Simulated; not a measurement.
System: ScSnCN (model structure, started from the AlSiCN type, P3m1, No. 156, 4 atoms in the cell). Method: dielectric-dependent PBEsol hybrid (plane waves, PAW).

Run with plane-wave cutoff 460 eV, 9×9×6 k mesh (along the axes of the cell as run), Fermi–Dirac smearing 0.01 eV, exact-exchange fraction 0.120 as found, scalar-relativistic PAW data made under PBE.

Cell (relaxed with PBEsol):

```
CELL_PARAMETERS angstrom
      3.57543     0.00000     0.00000
     -1.78772     3.09641     0.00000
      0.00000     0.00000     5.40588
ATOMIC_POSITIONS crystal
  Sc 0.33333 0.66667 0.52741
  Sn 0.66667 0.33333 0.00731
  C  0.33333 0.66667 0.11000
  N  0.66667 0.33333 0.60527
```

Task: Give the computed band gap.

Result: 
* **band gap**: 2.66 eV

Note: the relaxation could raise the start's symmetry but not lower it, so the cell can be a saddle point; cell and atoms aren't relaxed at this level (largest force component 0.12 eV/Å, pressure -1.2 GPa).

Spin–orbit coupling is not included.

The computed numbers hold no vibrational or temperature effects.

The result took about 7 core-minutes (a rough figure).

A model structure was made by putting elements into a prototype or built by hand; it is no filed structure, need not be a known phase, and can be a saddle point held by its symmetry.

The program is a first-principles code.
